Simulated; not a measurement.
(CdS)6/(ZnTe)6 wurtzite (0001) superlattice on ZnTe (ZnTe held in this type, which need not be the stable form)

A (0001) superlattice of 6 layers of CdS and 6 of ZnTe (both in the wurtzite type), in-plane lattice that of ZnTe; the cell holds Cd6S6Zn6Te6 (ZnTe held in this type, which need not be the stable form). Offsets are the edge of ZnTe less that of CdS. The cell's two interfaces are unlike (S–Zn bonds at one, Te–Cd bonds at the other), and the offset is a mean over both.

Computed with PBE (plane waves to 420 eV, PAW). No spin–orbit coupling; with elements this heavy it can move edges by tenths of an eV. Its k-point mesh 6×6×1, Fermi–Dirac width 0.01 eV.

| Property | Result |
|---|---|
| period | 41.46 Å |
| in-plane lattice vector | 4.360 Å |
| strain of bulk CdS held on this lattice, in plane and along the normal | +3.89 %, then -3.40 % |
| PBE gap of the superlattice over the mesh and listed points off it | 0.21 eV |
| slope of the mean potential energy in CdS | +2.2 MV/cm × e |
| slope of the mean potential energy in ZnTe | -0.8 MV/cm × e |
| valence offset, ZnTe less CdS (PBE) | +0.85 eV |

```xyz
24
Lattice="4.3596 0.0000 0.0000 -2.1798 3.7755 0.0000 0.0000 0.0000 41.4575" Properties=species:S:1:pos:R:3 pbc="T T T"
Cd     0.0000     2.5170     0.1848
S      0.0000     2.5170     2.7450
Cd     2.1798     1.2585     3.4824
S      2.1798     1.2585     6.0551
Cd     0.0000     2.5170     6.7882
S      0.0000     2.5170     9.3614
Cd     2.1798     1.2585    10.0944
S      2.1798     1.2585    12.6678
Cd     0.0000     2.5170    13.3994
S      0.0000     2.5170    15.9746
Cd     2.1798     1.2585    16.7069
S      2.1798     1.2585    19.2839
Zn     0.0000     2.5170    19.8547
Te     0.0000     2.5170    22.5408
Zn     2.1798     1.2585    23.4313
Te     2.1798     1.2585    26.1172
Zn     0.0000     2.5170    27.0197
Te     0.0000     2.5170    29.7034
Zn     2.1798     1.2585    30.6059
Te     2.1798     1.2585    33.2896
Zn     0.0000     2.5170    34.1920
Te     0.0000     2.5170    36.8757
Zn     2.1798     1.2585    37.7711
Te     2.1798     1.2585    40.4452
```
